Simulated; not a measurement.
# Cubic perovskite SrZrO3 (cubic high-temperature phase)

The numbers are results of r²SCAN+rVV10 (PAW), not measurements.

Run with plane-wave cutoff 560 eV, 8×8×8 k mesh, Fermi–Dirac smearing 0.01 eV, scalar-relativistic PAW data made under PBE.

Cell (relaxed at this level):

```
SrZrO3
1.0
    4.13735     0.00000     0.00000
    0.00000     4.13735     0.00000
    0.00000     0.00000     4.13735
Sr Zr O
1 1 3
Direct
  0.50000   0.50000   0.50000
  0.00000   0.00000   0.00000
  0.50000   0.00000   0.00000
  0.00000   0.50000   0.00000
  0.00000   0.00000   0.50000
```

For cubic perovskite SrZrO3 (cubic high-temperature phase), the band gap is 3.91 eV (on the SCF k mesh).

Note: the relaxation could not lower the start's symmetry, so the cell can be a saddle point above a distorted one.

Spin–orbit coupling is not included.

The computed numbers hold no vibrational or temperature effects.

Cost on a shared machine: around 40 core-seconds (rough).
